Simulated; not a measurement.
We consider CsCl-type FeCo, described by r²SCAN+rVV10 (plane waves, PAW).

Run with plane-wave cutoff 560 eV, 20×20×20 k mesh, Fermi–Dirac smearing 0.05 eV, spin-polarised start, scalar-relativistic PAW data made under PBE.

Computed at the level's own relaxed cell.

Task: What does this level give for the equilibrium lattice constant a?

Result: 
- equilibrium lattice constant a = 2.829 Å

The run finds no gap.

Note: the magnetic order was assumed, not searched for or taken from measurement.

The computed numbers hold no vibrational or temperature effects.

Cost on a shared machine: about 4 core-minutes (a rough figure).
